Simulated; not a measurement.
## OH on the 1x1 (101) surface of tetragonal ZrO2 (a metastable polymorph) (cut with top plane O), one in a 2x1 cell, started at the site 'hollow O-O-O-Zr-Zr over O at depth 1.8 Å'

All values below come from PBE (plane waves to 420 eV, PAW).

Model: 38-atom slab, 7.6 Å thick at the start under the adsorbate (thin: gaps and levels are the slab's own), 3x3x1 mesh, Fermi-Dirac 0.01 eV, dipole correction, 16 atoms held, the rest relaxed; no symmetry held; spin-polarised, ending with about 1.0 μB a cell; orders that need a larger cell were not tried, no spin-orbit, no U, no dispersion correction. At the end it is bonded to Zr. In PBE this state lies 0.03 eV over the lowest of the starts that converged ('over O at depth 1.5 Å').

```yaml
energy of the end state, in which the adsorbate broke or entered a bond of the host, against H2O(g) − ½ H2(g): 1.46 eV
change_of_the_step_from_the_bottom_to_the_top_vacuum_level_against_the_clean_slab: -0.070 eV
energy_released_by_relaxation: 2.60 eV
height of the binding atom over the mean of the host atoms within 0.3 Å of the top one: 89.8 pm
magnetic_moment_of_the_cell: 1.00 μB
largest_move_of_a_host_atom: 0.59 Å
note: in the relaxation the adsorbate left its starting site by 1.7 Å
cost: around 30 core-minutes (rough)
```

A negative adsorption energy means that the adsorbate is more stable on the surface than in its reference.
